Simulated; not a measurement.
# Stackings of SnS2 on ZrSe2

Shifts are of the upper layer in fractions of its own cell; each row is held in its registry by symmetry or ends near it. The vacuum step is the top level less the bottom one. Sheets (ZrSe2 octahedral (1T); SnS2 octahedral (1T); the planes next to the gap being Se below and S above; layers strained to one cell).

Values marked by level come from PBE+D3(BJ) (plane waves to 420 eV, PAW); PBE (plane waves to 420 eV, PAW); r2SCAN (plane waves to 500 eV, PAW). Geometries and values that name no level are of the first. Spin–orbit coupling is left out. A dipole correction is on.

```json
[
 {"registry and contact": "antiparallel, shifted by (1/3,2/3); facing atoms over hollows or bridges", "space group": "P3m1", "spacing (Å)": "2.88", "energy over the lowest (meV/Å²)": "?", "vacuum step (eV)": "+0.02", "PBE gap (eV)": "0.26"},
 {"registry and contact": "antiparallel, shifted by (2/3,1/3); facing atoms over hollows or bridges", "space group": "P3m1", "spacing (Å)": "2.95", "energy over the lowest (meV/Å²)": "2.1", "vacuum step (eV)": "+0.17", "PBE gap (eV)": "0.26"},
 {"registry and contact": "parallel, no shift; facing atoms over hollows or bridges", "space group": "P3m1", "spacing (Å)": "2.81", "energy over the lowest (meV/Å²)": "0.0", "vacuum step (eV)": "+0.13", "PBE gap (eV)": "0.27"},
 {"registry and contact": "parallel, shifted by (1/3,2/3); facing atoms over hollows or bridges", "space group": "P3m1", "spacing (Å)": "2.97", "energy over the lowest (meV/Å²)": "2.4", "vacuum step (eV)": "+0.15", "PBE gap (eV)": "0.25"}
]
```

Task: Complete the blanks.

Result: 
- antiparallel, shifted by (1/3,2/3); facing atoms over hollows or bridges, energy over the lowest (meV/Å²): 0.8
